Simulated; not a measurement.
A structure of (Al,Sc,B)N alloy cell Al2ScBN4 (wurtzite start) off equilibrium:

```
CELL_PARAMETERS angstrom
     -3.10310    -0.01688    -4.85375
      3.12769     0.01596    -4.86881
      3.08695    -5.37452    -0.00806
ATOMIC_POSITIONS crystal
  Al 0.92138 0.58928 0.32577
  Al 0.40680 0.09099 0.32623
  Sc 0.92995 0.60224 0.84101
  B  0.41306 0.06155 0.84113
  Al 0.82220 0.16428 0.16161
  B  0.35225 0.66253 0.16412
  Sc 0.83198 0.17521 0.66303
  Al 0.33933 0.65851 0.66890
  N  0.69137 0.43013 0.29800
  N  0.22561 0.88082 0.32084
  N  0.72047 0.40206 0.84626
  N  0.26564 0.86488 0.87417
  N  0.19029 0.49198 0.19050
  N  0.61805 0.98386 0.13456
  N  0.17119 0.42200 0.67380
  N  0.58042 0.99968 0.67007
```

The numbers are results of PBE (plane waves to 420 eV, PAW), not measurements. No spin–orbit coupling. Its k-point mesh 5×5×4, Fermi–Dirac width 0.01 eV.

Problem. What forces act on the atoms (eV/Å, in the order given), and what is the pressure?

Solution. 
```csv
atom,Fx,Fy,Fz
Al1,-0.144,0.023,-0.237
Al2,0.105,0.021,0.044
Sc3,-0.242,-0.278,0.496
B4,-0.162,0.399,-0.140
Al5,-0.020,0.489,-0.206
B6,-0.113,-0.056,0.758
Sc7,0.564,-0.267,-0.716
Al8,-0.480,-0.097,-0.301
N9,0.353,0.324,0.070
N10,-0.025,0.107,0.102
N11,-0.206,0.100,0.176
N12,0.173,-0.386,0.043
N13,-0.013,0.208,-0.335
N14,0.015,-0.021,0.170
N15,0.108,-0.109,0.138
N16,0.085,-0.456,-0.063
```

Pressure: 0.39 GPa.
